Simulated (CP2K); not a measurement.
## Several settings converged on Sb2Te3 (R3m, 5 atoms in the cell)

```xyz
5
Lattice="10.4156 0.0000 0.0000 9.5497 4.1580 0.0000 9.5497 1.9888 3.6515" Properties=species:S:1:pos:R:3 pbc="T T T"
Sb    11.8251     2.4627     1.4630
Sb    17.7385     3.6942     2.1946
Te     0.0000     0.0000     0.0000
Te     6.2867     1.3093     0.7778
Te    23.2283     4.8376     2.8737
```

Base method: PBE, GPW, DZVP-MOLOPT-PBE-GTH basis, GTH-PBE potentials (POTENTIAL_UZH) (CP2K).

Base settings: CUTOFF = 400 Ry; REL_CUTOFF = 50 Ry; SMEAR/METHOD = FERMI_DIRAC; ELECTRONIC_TEMPERATURE = 232.09 K; KPOINTS/SCHEME = MONKHORST-PACK 3 3 3; XC_FUNCTIONAL = PBE; Sb/BASIS_SET = DZVP-MOLOPT-PBE-GTH-q5; Sb/POTENTIAL = GTH-PBE-q5; Te/BASIS_SET = DZVP-MOLOPT-PBE-GTH-q6; Te/POTENTIAL = GTH-PBE-q6.

Core times come from one kind of shared machine, to one figure; runs under 30 s give none.

**The k-point mesh**

Moved along: GAMMA_CENTERED.

The second cell is the first with its lattice scaled by 0.98.

Only quantities that move along the ladder and can be compared are tabulated.

```tsv
KPOINTS/SCHEME	free energy less the last step's (meV/atom)	energy of the compressed cell less the first (meV/atom)	pressure (GPa)	largest difference of a force vector from the last step's (eV/Å)	gap on the mesh (eV)
MONKHORST-PACK 2 2 2	274.97	115.80	7.51	1.492	0.121
MONKHORST-PACK 3 3 3	-0.92	78.82	4.60	0.440	0.156
MONKHORST-PACK 5 5 5	-6.02	76.99	4.47	0.056	0.195
MONKHORST-PACK 6 6 6	-2.52	77.52	4.52	0.029	0.201
MONKHORST-PACK 8 8 8	-0.08	78.10	4.57	0.011	0.207
MONKHORST-PACK 10 10 10	-0.28	77.95	4.56	0.006	0.172
MONKHORST-PACK 12 12 12	0.00	77.99	4.56	0.000	0.211
```

Coarsest KPOINTS/SCHEME that holds the free energy within 1 meV/atom of the last step, with all finer ones: MONKHORST-PACK 8 8 8; the step before is off by 2.5 meV/atom.

Coarsest KPOINTS/SCHEME that holds the pressure within 0.05 GPa of the last step, with all finer ones: MONKHORST-PACK 6 6 6; the step before is off by 0.09 GPa.

The energy difference between the two cells stays within 1 meV/atom of the last step's from MONKHORST-PACK 6 6 6 on, the total only from MONKHORST-PACK 8 8 8 on: much of the error is common to both cells and cancels.

The gap on the mesh jumps up and down from mesh to mesh; it is no smooth measure of convergence.

**Shifted k-point meshes**

Shifted meshes do not hold Γ, so a gap read on them misses any band edge there.

Only quantities that move along the ladder and can be compared are tabulated.

| KPOINTS/SCHEME | free energy less the last step's (meV/atom) | pressure (GPa) | largest difference of a force vector from the last step's (eV/Å) | gap on the mesh (eV) |
|---|---|---|---|---|
| MONKHORST-PACK 2 2 2 | 214.43 | 6.98 | 0.763 | 0.771 |
| MONKHORST-PACK 4 4 4 | -10.06 | 4.44 | 0.142 | 0.413 |
| MONKHORST-PACK 6 6 6 | -2.37 | 4.52 | 0.031 | 0.292 |
| MONKHORST-PACK 8 8 8 | 0.02 | 4.57 | 0.011 | 0.277 |
| MACDONALD 9 9 9 0.05555555556 0.05555555556 0.05555555556 | -0.16 | 4.57 | 0.006 | 0.265 |
| MACDONALD 11 11 11 0.04545454545 0.04545454545 0.04545454545 | 0.00 | 4.56 | 0.000 | 0.195 |

Coarsest KPOINTS/SCHEME that holds the pressure within 0.05 GPa of the last step, with all finer ones: MONKHORST-PACK 6 6 6; the step before is off by 0.13 GPa.

Coarsest KPOINTS/SCHEME that holds the free energy within 5 meV/atom of the last step, with all finer ones: MONKHORST-PACK 6 6 6; the step before is off by 10 meV/atom.

**The width of Fermi-Dirac smearing**

The mesh stays at the base's, so the ladder's end is converged at best in this setting alone.

Narrow widths need finer meshes than wide ones, so the last steps can hold mesh noise.

Only quantities that move along the ladder and can be compared are tabulated; pressure and forces are left out, as mesh noise rules them at narrow widths.

| ELECTRONIC_TEMPERATURE | free energy less the last step's (meV/atom) | energy extrapolated to zero width less the last step's (meV/atom) | core time / last (rough) |
|---|---|---|---|
| 11604.5 K | -754.89 | 106.10 | 1 |
| 5802.26 K | -135.51 | 43.96 | 1 |
| 2320.9 K | -8.43 | 4.53 | 1 |
| 1160.45 K | 0.00 | 0.00 | 1 |

Widest ELECTRONIC_TEMPERATURE that holds the energy extrapolated to zero width within 2 meV/atom: not settled: the last two steps still differ by 4.5 meV/atom, over half the tolerance, so the ladder does not show it.

Widest ELECTRONIC_TEMPERATURE that holds the free energy within 5 meV/atom: not settled: the last two steps still differ by 8.4 meV/atom, over half the tolerance, so the ladder does not show it.

On the base run: the starting cell has typed, rounded lattice constants, without a prior relaxation at this level. Its lattice was rescaled by up to half a per cent. One atom was moved a little off its site on purpose. Spin-orbit coupling is off. Values carry the incompleteness of an atom-centred basis. In the base run, with a pressure of about 5 GPa the cell is away from its equilibrium volume at this level.
